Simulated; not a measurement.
Fault energy of cubic Ir on sliding a {111} slip plane along <112>

Cell of 9 layers at fixed height, atoms free along the normal alone. Materials are held in the type named, stable or not.

All values below come from PBE (plane waves to 420 eV, PAW). Scalar-relativistic, without spin–orbit coupling.

| slide (a/6<112>) | γ (mJ/m²) |
|---|---|
| 0.2 | 240 |
| 0.4 | 560 |
| 0.5 | 640 |
| 0.6 | 655 |
| 0.8 | 515 |
| 1.25 | 725 |
| 1.5 | 1240 |
| 1.75 | 1295 |
